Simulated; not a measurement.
Take VN in the rock salt structure (space group Fm-3m, No. 225; relaxed with 0.1 eV smearing) as the base.

```
VN
1.0
    0.00000     2.05904     2.05904
    2.05904     0.00000     2.05904
    2.05904     2.05904     0.00000
N V
1 1
Cartesian
  0.00000   0.00000   0.00000
  2.05904   2.05904   2.05904
```

Cartesian axes are those of the cell as printed.

The values are results of plane-wave PAW DFT at the PBE level (unnamed code 420 eV), without spin-orbit coupling, not measurements.

For the base:

| Property | Value |
|---|---|
| Pressure | 0.0 GPa |
| Shortest interatomic distance | 2.059 Å |
| Band gap | zero |

The change: uniaxial strain ε_xx = +1.66 %, all other strain components held at zero; the atoms relax in the strained cell.

**Question.** Predict the new pressure, energy relative to the base, shortest interatomic distance and band gap.

**Answer.** The pressure (mean of the normal stresses, compression positive) goes from zero to -4.8 GPa; the energy grows by 4.3 meV/atom; the shortest interatomic distance is still 2.059 Å; the band gap stays zero.

No phonon test of stability was made. Starting moments died away, wholly or in part, for the base; another magnetic solution may exist. The final runs are not spin-polarised.
